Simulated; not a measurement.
**WSi2: response to strain**

Consider WSi2 (space group I4/mmm, No. 139; a = 3.229 Å, c = 7.870 Å; relaxed with 0.1 eV smearing). Axes: x, y, z lie along a, b, c of the conventional cell.

Strains are applied to the cell and any free atomic positions relax.

All numbers come from PBE (plane waves to 420 eV, PAW, no SOC).

Candidates:
(a) uniaxial strain ε_xx = −1.50 %
(b) uniaxial strain ε_xx = −2.00 %
(c) uniaxial strain ε_xx = −2.50 %
(d) uniaxial strain ε_xx = +0.50 %

Notes on the quantities. energy relative to the base: free energy F.

**Question.** Order them by energy relative to the base, highest first.

**Answer.** (c) uniaxial strain ε_xx = −2.50 % (+12 meV/atom), (b) uniaxial strain ε_xx = −2.00 % (+7.3 meV/atom), (a) uniaxial strain ε_xx = −1.50 % (+4.1 meV/atom), (d) uniaxial strain ε_xx = +0.50 % (+0.4 meV/atom)

Whether these cells are dynamically stable was not tested. The final runs are not spin-polarised.

The program is a code for electronic structure.
